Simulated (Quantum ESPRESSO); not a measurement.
Quantum ESPRESSO 7.5, DFT, PBE, plane waves, PseudoDojo 0.5 standard norm-conserving PBE (local tails restored to the Coulomb form): unreconstructed Si(100) slab of 13 layers, 1x1, atoms displaced (Si13), unrelaxed, 13 atoms. Basis and mesh were picked for this test and aren't claimed converged.

cell: 3.84, 3.84, 25.29 Å; 90, 90, 90°
distance to the nearest atom: 2.08 to 2.30 Å
task: scf
k mesh: 5×5×1
ecutwfc: 36 Ry
ecutrho: 144 Ry
occupations: smearing
smearing: mv
degauss: 0.02 Ry
conv_thr: 1.3e-08 Ry
tprnfor: true
tstress: false
k-point pools (-nk): 8
diagonalization: david (default)
mixing_mode: plain (default)
mixing_beta: 0.7 (default)
mixing_ndim: 8 (default)
k-points computed: 13
bands: 31
electrons: 52
G-vectors of the density: 73351
FFT grid: 27×27×192

One run each. The counts of a restarted run leave out the earlier run.

All on 8 ranks. Base settings, kept where nothing else is said: startingwfc = atomic+random (default), startingpot = atomic (default), start = no earlier run (default). The settings tried:
- startingwfc = file, startingpot = file, start = density and orbitals of a run with one atom 0.03 Å away
- startingwfc = random
- the base settings
- startingwfc = file, start = orbitals of a run with one atom 0.03 Å away
- startingpot = file, start = density of a run with one atom 0.03 Å away
- startingwfc = atomic

Name the extremes by SCF iterations: fewest, most, and any that don't converge.

Fewest SCF iterations, with those close behind: startingwfc = file, startingpot = file, start = density and orbitals of a run with one atom 0.03 Å away (12); startingpot = file, start = density of a run with one atom 0.03 Å away (15). Most among those that reach the base run's result: startingwfc = file, start = orbitals of a run with one atom 0.03 Å away (20); startingwfc = atomic (20); the base settings (20); startingwfc = random (19). All converged.

| setting | SCF iterations | end |
|---|---|---|
| startingwfc = file, startingpot = file, start = density and orbitals of a run with one atom 0.03 Å away | 12 | converged |
| startingpot = file, start = density of a run with one atom 0.03 Å away | 15 | converged |
| startingwfc = random | 19 | converged |
| the base settings | 20 | converged |
| startingwfc = atomic | 20 | converged |
| startingwfc = file, start = orbitals of a run with one atom 0.03 Å away | 20 | converged |
